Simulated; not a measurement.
Subject: the surface energy of the Pb(111) slab, the mean of its two faces. Reaction: 14 Pb (fcc) → cell A.

A: a slab of Pb (fcc, Fm-3m) cut along (111), 14 atoms, hexagonal cell of 3.51 Å (10.6 Å²), symmetry P-3m1, 37.0 Å thick under 16 Å of vacuum, in-plane vectors held at the crystal's; planes from bottom to top: Pb × 14; all atoms within 0.5 Å of the crystal's sites, so no reconstruction; spin state with PBE: run without spin.

The program with PAW potentials; structures come from PBE+D3(BJ) relaxations, nuclei static, no net charge. The program runs with its default PAW set. Other levels take these structures. The lattices are those relaxed with PBE+D3(BJ), so at other levels the solids can be strained, which adds to the spread. A dispersion term (D3(BJ), or D4 for r2SCAN) was computed beside these levels and is taken off wherever the name lacks it. The runs are scalar-relativistic, without spin-orbit coupling.

Measured surface energy, not of this face alone: 0.59 J/m² (estimated from liquid surface tension; average face; sources disagree; as tabulated in arXiv:cond-mat/0110236). It is no value for one ideal face, so it sets the scale and ranks no level.

### Question
What do the levels (PBE, LDA, PBEsol, RPBE, r2SCAN) give beside the measured value?

### Answer
```
Functional  computed (J/m²)  computed less measured
----------  ---------------  ----------------------
PBE                    0.26                   -0.33
LDA                    0.43                   -0.16
PBEsol                 0.37                   -0.22
RPBE                   0.16                   -0.43
r2SCAN                 0.29                   -0.30
```

The levels span 0.27 J/m², from RPBE (0.16) to LDA (0.43).
